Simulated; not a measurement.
## Bi2Te3: stacking variants

Take Bi2Te3 in the Bi2Te3 type structure (space group R-3m, No. 166) as the base.

```
Bi2Te3
1.0
    2.19356     1.26645    10.09527
   -2.19356     1.26645    10.09527
    0.00000    -2.53291    10.09527
Bi Te
2 3
Cartesian
  0.00000   0.00000  12.11874
  0.00000   0.00000  18.16707
  0.00000   0.00000   0.00000
  0.00000   0.00000   6.34022
  0.00000   0.00000  23.94560
```

Each stacking is fully relaxed; shifts [u, v] are in units of the layer's in-plane vectors (at 120° in hexagonal layers), while a₁, a₂ are such vectors taken at 60°. All five stackings are hypothetical and none is the base: in the R-3m variant the shift runs opposite to the base's and puts Te directly over Te across the van der Waals gap.

Levels (PAW): PBE-D3(BJ) (420 eV, no spin-orbit coupling); r2SCAN+rVV10 (500 eV, scalar-relativistic without spin-orbit coupling).

The base cell above is that of PBE-D3(BJ); each level relaxes its own structures.

```json
[
 {"case": "one layer a cell, next layer shifted by [0, 0], start P-3m1", "band gap, PBE-D3(BJ)": "0.49 eV", "band gap, r2SCAN+rVV10": "0.87 eV"},
 {"case": "one layer a cell, next layer shifted by (a₁+a₂)/3, start R-3m", "band gap, PBE-D3(BJ)": "0.68 eV", "band gap, r2SCAN+rVV10": "1.01 eV"},
 {"case": "two layers a cell, second shifted by (a₁+a₂)/3, start P-3m1", "band gap, PBE-D3(BJ)": "0.51 eV", "band gap, r2SCAN+rVV10": "0.84 eV"},
 {"case": "two layers a cell, second turned by 180° and shifted by [0, 0], start P6_3/mmc", "band gap, PBE-D3(BJ)": "0.67 eV", "band gap, r2SCAN+rVV10": "1.00 eV"},
 {"case": "two layers a cell, second turned by 180° and shifted by (a₁+a₂)/3, start P6_3mc", "band gap, PBE-D3(BJ)": "0.40 eV", "band gap, r2SCAN+rVV10": "0.78 eV"}
]
```

PBE-D3(BJ) lies below r2SCAN+rVV10 in every row, by 0.32 eV to 0.38 eV. Near ties aside, they put the cases in the same order.

With Bi and Te present, leaving out spin-orbit coupling can change the band edges. Whether these cells are dynamically stable was not tested.
